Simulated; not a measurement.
Input and output of a self-consistent single point for a (110) slab of CdSe (cut from a parent of space group no. 186; 12 atoms in the cell).

Method of the run: PBEsol, PAW files made with PBE (plane waves).

```yaml
crystal:
  lattice:
    - [7.09338, 0.00000, 0.00000]
    - [0.00000, 7.53141, 0.00000]
    - [0.00000, 0.00000, 20.34610]
  atoms:
    - { symbol: Cd, position: [0.50005, 0.41667, 0.39320] }
    - { symbol: Cd, position: [0.00005, 0.08333, 0.39320] }
    - { symbol: Cd, position: [0.50005, 0.91667, 0.50000] }
    - { symbol: Cd, position: [0.00005, 0.58333, 0.50000] }
    - { symbol: Cd, position: [0.50005, 0.41667, 0.60680] }
    - { symbol: Cd, position: [0.00005, 0.08333, 0.60680] }
    - { symbol: Se, position: [0.12409, 0.41667, 0.39320] }
    - { symbol: Se, position: [0.62409, 0.08333, 0.39320] }
    - { symbol: Se, position: [0.12409, 0.91667, 0.50000] }
    - { symbol: Se, position: [0.62409, 0.58333, 0.50000] }
    - { symbol: Se, position: [0.12409, 0.41667, 0.60680] }
    - { symbol: Se, position: [0.62409, 0.08333, 0.60680] }
```

Reference input (self-consistent single point, DFT, PBE, plane waves, PAW files): basis.ecutwfc = 420 eV; kpoints.mp_grid.grid = 4 4 1; hamiltonian.xc = pbe; hamiltonian.pseudopotentials = {kind: paw} (the program's default PAW files); scf.occupations.method = methfessel_paxton; scf.occupations.width = 0.1 eV; efield.axis = 3; efield.dipole_correction = true. This run's input differs from it in these lines:

Input:
```diff
@@ -25,3 +25,3 @@
 hamiltonian:
-  xc: pbe
+  xc: pbesol
   pseudopotentials:
```

Output (repeated stretches shortened):

```
SCF iter   1: F=—  HF=-81656.515172 eV  |F-HF|=—  |Δ(HF+E_count)|=         —  Δρ=2.01e-2  dr2=1.18e1  ethr=3.10e-3  p=0.000 e·Å  D=1.24e-9 V/Å  ΔV_dip=-0.00 eV  dr2_dipole=2.18e-8  V_vac-E_F(+/−)=5.74/5.74 eV  ⟨swp⟩=8.1  Hψ=4994  notcnv=0  defer=28
all-band conjugate gradients solve this SCF's bands
efield: sawtooth ramp at fractional position 0.9500 (placed from the atoms, in the widest stretch of the axis that holds none …
   [... lines left out ...]
SCF iter   9: F=—  HF=-81652.729532 eV  |F-HF|=—  |Δ(HF+E_count)|=   4.10e-7  S|Δr|=    0.00e0  Δρ=5.72e-6  dr2=4.68e-7  ethr=2.59e-9  p=0.000 e·Å  D=1.34e-5 V/Å  ΔV_dip=-0.00 eV  dr2_dipole=2.66e-8  V_vac-E_F(+/−)=4.93/4.93 eV  ⟨swp⟩=2.0  Hψ=1182  [...]
SCF iter  10: F=-81652.729532 eV  HF=-81652.729532 eV  |F-HF|=1.44e-7  |Δ(HF+E_count)|=   4.97e-7  S|Δr|=    0.00e0  Δρ=2.38e-6  dr2=7.58e-8  ethr=4.63e-11  p=-0.000 e·Å  D=-3.17e-6 V/Å  ΔV_dip=0.00 eV  dr2_dipole=1.11e-9  V_vac-E_F(+/−)=4.93/4.93 [...]
SCF 1 converged in 10 iterations: F = -81652.729532 eV  dr2 = 7.58e-8
Stability not checked (fill_not_monotonic)
Free energy (F): -81652.729532 eV
Internal energy: -81652.729533 eV  (E = F + TS)
E sigma→0 (E₀):  -81652.729532 eV
Entropy (-TS):   0.000001 eV (0.000 meV/atom)
Fermi energy:    -1.102236 eV
Dipole field:    D = 0.000016 V/Å  (p = 0.000096 e·Å, saw-weighted, corrected)
Work function:   Φ+ = 4.9318 eV   Φ− = 4.9321 eV
Levels:          The Fermi level and band energies are counted from a zero that moves with the ramp; work functions are not
--- Forces (eV/Å), atoms counted from 1 ---
   [... lines left out ...]
  atom   6  Cd    -0.55381760     0.83611093    -0.84026748
  atom   7  Se     0.33295795    -0.11850334    -0.56111450
  atom   8  Se     0.33295795     0.11850334    -0.56111450
  atom   9  Se     0.20979046    -0.35844896     0.00017709
  atom  10  Se     0.20979046     0.35844896     0.00017709
  atom  11  Se     0.33290145    -0.11838230     0.56088346
  atom  12  Se     0.33290145     0.11838230     0.56088346
```

The run converged in 10 iterations. Against the reference run the largest force goes from 1.079 to 1.308 eV/Å and the gap on the mesh goes from 0.708 to 0.676 eV.

The starting cell comes from a database of computed structures (which also holds hypothetical and non-ambient phases and stackings), without a prior relaxation at this level. The slab is cut from that crystal, and its faces are unrelaxed. Its lattice was rescaled in the plane by a random factor within 2.5 % of one. Spin polarisation is off, though cut faces can carry moments; a gap of a slab can lie between surface states. Forces in this geometry exceed 1 eV/Å.

Cost on one core of a shared machine: roughly 2 min.
